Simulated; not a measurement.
Structure of molten In9Ga9Zn9O35H2 (periodic cell): The frame is taken from the liquid, at a set temperature of 2300 K (mean kinetic temperature of the stretch 2379 K), run with the CHGNet potential and a short-range wall. O atoms were pushed apart under 1.9 Å during the dynamics, to hinder bonds among them. The volume is set by the preparation, not predicted. It is a model cell: composition and starting density were chosen by hand, and all elements were melted together. Formal charges leave 4 electrons over. Levels lie close to the Fermi energy in this frame, and no moments were tried. The stretch lasted under a few ps.

```
Ga9In9Zn9H2O35
1.0
    9.25172     0.00000     0.00000
    0.00000     9.25172     0.00000
    0.00000     0.00000     9.25172
In Ga Zn O H
9 9 9 35 2
Direct
  0.31359   0.28593   0.35934
  0.77874   0.10641   0.60269
  0.54563   0.97848   0.95992
  0.17553   0.13646   0.03419
  0.40343   0.57766   0.27176
  0.71742   0.22288   0.04256
  0.77748   0.60388   0.24647
  0.29934   0.51476   0.67452
  0.67202   0.72479   0.83259
  0.18972   0.15762   0.61584
  0.33555   0.83816   0.58578
  0.25568   0.72025   0.93725
  0.01277   0.85736   0.47169
  0.95644   0.69684   0.68597
  0.00436   0.39095   0.75682
  0.03259   0.38958   0.44806
  0.63512   0.73944   0.49450
  0.66287   0.42437   0.62407
  0.21935   0.87092   0.24204
  0.43846   0.44754   0.97204
  0.93422   0.94349   0.12281
  0.95136   0.66089   0.00471
  0.08504   0.45462   0.11539
  0.48426   0.96196   0.30061
  0.99544   0.99046   0.87966
  0.67100   0.32112   0.31792
  0.48813   0.07731   0.60998
  0.43734   0.68542   0.50857
  0.30981   0.01128   0.66498
  0.24115   0.49500   0.39682
  0.63630   0.17624   0.77265
  0.38444   0.80901   0.82944
  0.42840   0.21116   0.95132
  0.97960   0.01784   0.60263
  0.05233   0.80291   0.83726
  0.75380   0.70018   0.05193
  0.14886   0.92194   0.01724
  0.42093   0.72950   0.12459
  0.25030   0.49298   0.93520
  0.90823   0.12617   0.20899
  0.97104   0.80237   0.26748
  0.59317   0.45442   0.15349
  0.07728   0.52961   0.61134
  0.58820   0.48194   0.42827
  0.93506   0.46184   0.28495
  0.33422   0.29316   0.57843
  0.16023   0.28296   0.18548
  0.63978   0.15844   0.45387
  0.07545   0.20986   0.45993
  0.17530   0.66536   0.12956
  0.61841   0.86413   0.64953
  0.79353   0.56585   0.70579
  0.08083   0.18851   0.82394
  0.96659   0.47313   0.93078
  0.32221   0.05365   0.40510
  0.85015   0.34920   0.57430
  0.51648   0.49785   0.76178
  0.81172   0.00523   0.96136
  0.84718   0.74040   0.51865
  0.66157   0.85047   0.33058
  0.56035   0.08050   0.16045
  0.18882   0.81464   0.48135
  0.99974   0.17603   0.21753
  0.57528   0.24649   0.82320
```

Method: PBE, scalar-relativistic without spin-orbit coupling (plane waves to 420 eV, PAW). Sampling: the zone centre alone; Fermi-Dirac width 0.1 eV; no spin polarisation. One k-point is coarse where levels lie close to the Fermi energy, as here: forces can move by some tenths of an eV/Å on a denser mesh.

Task: What static pressure (without the ions' kinetic part) does the frame have on this sampling and cutoff?

Result: 6.70 GPa

Task: List the forces that the calculation returns.

Result: 
| atom | Fx | Fy | Fz |
|---|---|---|---|
| In1 | 0.20 | -2.09 | -1.18 |
| In2 | 2.74 | -0.58 | 0.09 |
| In3 | -1.22 | -0.17 | -0.04 |
| In4 | 3.70 | 1.84 | -1.71 |
| In5 | 0.46 | 0.59 | 0.52 |
| In6 | 0.68 | -0.02 | 0.74 |
| In7 | -1.26 | 2.02 | 0.71 |
| In8 | 2.04 | -0.87 | -0.74 |
| In9 | -1.59 | -0.65 | 0.47 |
| Ga10 | -1.78 | -0.98 | 0.94 |
| Ga11 | 2.83 | -0.52 | 2.86 |
| Ga12 | -0.82 | -0.97 | 3.49 |
| Ga13 | -5.10 | 1.80 | -2.62 |
| Ga14 | -0.61 | -1.29 | -0.02 |
| Ga15 | -1.34 | -1.00 | 0.86 |
| Ga16 | -1.78 | 3.62 | -1.18 |
| Ga17 | 0.56 | 0.85 | -0.55 |
| Ga18 | -0.43 | 1.35 | -0.15 |
| Zn19 | -0.58 | -1.68 | -0.40 |
| Zn20 | 1.99 | -1.89 | 0.34 |
| Zn21 | -1.50 | -1.25 | 1.93 |
| Zn22 | 0.88 | 1.44 | 0.10 |
| Zn23 | 0.37 | 1.44 | -0.23 |
| Zn24 | 1.07 | -0.43 | 0.53 |
| Zn25 | -0.79 | 1.07 | -3.19 |
| Zn26 | -0.35 | -0.87 | 0.02 |
| Zn27 | 1.30 | 1.47 | -0.55 |
| O28 | -0.29 | 0.04 | 0.27 |
| O29 | -0.53 | 0.58 | 2.19 |
| O30 | -0.62 | -0.39 | -0.01 |
| O31 | 0.61 | -0.40 | -0.91 |
| O32 | 0.94 | -0.45 | -1.42 |
| O33 | -0.81 | 0.08 | -0.12 |
| O34 | -0.14 | -1.65 | 0.59 |
| O35 | -0.97 | -4.17 | -2.33 |
| O36 | 0.64 | 0.48 | -1.49 |
| O37 | 1.25 | 0.95 | 2.28 |
| O38 | 0.79 | 2.34 | -0.52 |
| O39 | -0.40 | 1.22 | -2.39 |
| O40 | -0.65 | 0.62 | -0.15 |
| O41 | 0.57 | 0.98 | 0.82 |
| O42 | -0.50 | -0.44 | -0.28 |
| O43 | -0.25 | -0.12 | 1.34 |
| O44 | 1.44 | 0.09 | 1.49 |
| O45 | 0.35 | -0.95 | 0.29 |
| O46 | 0.78 | 0.73 | 2.46 |
| O47 | 0.74 | -0.19 | 0.62 |
| O48 | -1.96 | 0.48 | -0.56 |
| O49 | 1.46 | -1.01 | -0.13 |
| O50 | -1.92 | -0.47 | -1.03 |
| O51 | 0.08 | 1.74 | 0.69 |
| O52 | -0.49 | 1.24 | 2.10 |
| O53 | 0.14 | 1.20 | -1.34 |
| O54 | -0.33 | -1.07 | 0.04 |
| O55 | 0.73 | -0.39 | -2.54 |
| O56 | 0.26 | -1.54 | 1.20 |
| O57 | 0.61 | -0.24 | -0.20 |
| O58 | -1.05 | 0.04 | -0.32 |
| O59 | 1.73 | 0.27 | 0.28 |
| O60 | -0.79 | -1.54 | 0.16 |
| O61 | 0.65 | 0.58 | -0.66 |
| O62 | -0.55 | -1.95 | -2.35 |
| H63 | 0.13 | 0.85 | 0.76 |
| H64 | -1.30 | 0.22 | 0.15 |
(forces in eV/Å)
